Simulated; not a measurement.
zinc blende HgSe, (110) cell, strained to MgTe (held in plane at the lattice of MgTe): strain +3.99 and +3.99 % in plane, -3.37 % along the normal after relaxing.

```xyz
4
Lattice="4.6033 0.0000 0.0000 0.0000 6.5100 0.0000 0.0000 0.0000 4.2774" Properties=species:S:1:pos:R:3 pbc="T T T"
Hg     0.0000     0.0424     0.0000
Se     2.3016     1.5851     0.0000
Hg     2.3016     3.2974     2.1387
Se     0.0000     4.8401     2.1387
```

Methods: PBE (plane waves to 420 eV, PAW); PBE with spin-orbit coupling (plane waves to 420 eV, PAW); HSE06 (plane waves to 420 eV, PAW); HSE06 with spin-orbit coupling (plane waves to 420 eV, PAW). Geometries and values that name no level are of the first. Values not marked SOC have no spin–orbit coupling. Its k-point mesh 7×5×7, Fermi–Dirac width 0.01 eV. HSE06 ran on meshes of its own (4×3×5, 4×3×4); its edges and gaps are taken over the mesh and over extra points off it, mostly where PBE has its edges.

All levels ran on one geometry.

```json
[
 {"level": "PBE", "mesh": "7×5×7", "gap (eV)": "under 0.05", "valence edge over the mean potential (eV)": "–", "conduction edge (eV)": "–"},
 {"level": "HSE06", "mesh": "4×3×5", "gap (eV)": "___", "valence edge over the mean potential (eV)": "–", "conduction edge (eV)": "–"},
 {"level": "PBE+SOC", "mesh": "7×5×7", "gap (eV)": "under 0.05", "valence edge over the mean potential (eV)": "–", "conduction edge (eV)": "–"},
 {"level": "HSE06+SOC", "mesh": "4×3×4", "gap (eV)": "at most about 0.05 (smallest over the sampled points)", "valence edge over the mean potential (eV)": "–", "conduction edge (eV)": "–"}
]
```

What belongs in the blank?


- HSE06, gap (eV): under 0.05
